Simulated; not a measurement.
Consider a 24-atom cell of (Hf,Zr,Si)OO started in the polar orthorhombic (Pca2_1) structure, site fractions Hf 0.375, Zr 0.375, Si 0.250, short-range order -0.19 among the nearest mixed sites of the first mixed sublattice (0 is random, a negative value favours unlike neighbours), space group P1 at the end, its cell sheared by up to 4° against the end member's. Its start:

```yaml
crystal:
  lattice:
    - [0.21401, 4.89255, 4.97314]
    - [0.31819, -4.97033, 5.04905]
    - [5.48294, -4.98662, 0.31189]
  atoms:
    - { symbol: Zr, position: [0.29856, 0.97253, 0.03463] }
    - { symbol: Zr, position: [0.75666, 0.44400, 0.04158] }
    - { symbol: Hf, position: [0.20031, 0.51266, 0.94372] }
    - { symbol: Si, position: [0.70288, 0.00131, 0.91727] }
    - { symbol: Si, position: [0.69605, 0.02257, 0.46446] }
    - { symbol: Hf, position: [0.17236, 0.52992, 0.43847] }
    - { symbol: Zr, position: [0.74141, 0.49600, 0.53133] }
    - { symbol: Hf, position: [0.25242, 0.99491, 0.54015] }
    - { symbol: O, position: [0.43155, 0.98816, 0.36687] }
    - { symbol: O, position: [0.87821, 0.46578, 0.35332] }
    - { symbol: O, position: [0.25247, 0.65998, 0.63285] }
    - { symbol: O, position: [0.71409, 0.13013, 0.62852] }
    - { symbol: O, position: [0.52596, 0.33406, 0.15054] }
    - { symbol: O, position: [0.98874, 0.86224, 0.10165] }
    - { symbol: O, position: [0.09439, 0.31395, 0.81982] }
    - { symbol: O, position: [0.59908, 0.79656, 0.86040] }
    - { symbol: O, position: [0.82605, 0.70510, 0.67759] }
    - { symbol: O, position: [0.35889, 0.17237, 0.69908] }
    - { symbol: O, position: [0.89681, 0.07745, 0.38484] }
    - { symbol: O, position: [0.40366, 0.60361, 0.33293] }
    - { symbol: O, position: [0.20272, 0.83193, 0.84765] }
    - { symbol: O, position: [0.71127, 0.28129, 0.86125] }
    - { symbol: O, position: [0.63588, 0.89080, 0.16125] }
    - { symbol: O, position: [0.11159, 0.36468, 0.20983] }
```

Values marked by level come from PBE (plane waves to 420 eV, PAW); PBE with spin-orbit coupling (plane waves to 420 eV, PAW); HSE06 (plane waves to 420 eV, PAW). Geometries and values that name no level are of the first. Values not marked SOC have no spin–orbit coupling; PBE gaps are too small against experiment. Its k-point mesh 4×4×4, Fermi–Dirac width 0.01 eV. HSE06 ran on meshes of its own (3×3×3); its edges and gaps are taken over the mesh and over extra points off it, mostly where PBE has its edges.

### Question
Predict the alloy's volume, bond lengths and gap.

### Answer
| Item | Result |
|---|---|
| volume per atom | 11.08 Å³ |
| O–Zr bonds (within 1.22 times the sum of covalent radii) | 2.197 Å on average, from 2.003 to 2.585 (21) |
| Hf–O bonds (within 1.22 times the sum of covalent radii) | 2.153 Å on average, from 1.989 to 2.624 (20) |
| O–Si bonds (within 1.22 times the sum of covalent radii) | 1.823 Å on average, from 1.723 to 2.054 (11) |
| check of the structure type | not passed: over a tenth of the atoms count other neighbours than the ideal type within 1.2 times their shortest bond (scaled by covalent radii), so no mixing enthalpy is given |
| PBE gap over the mesh and listed points off it | 3.70 eV |
| HSE06 gap (3×3×3 mesh) | 5.32 eV |
| PBE+SOC gap over the mesh and listed points off it | 3.70 eV |
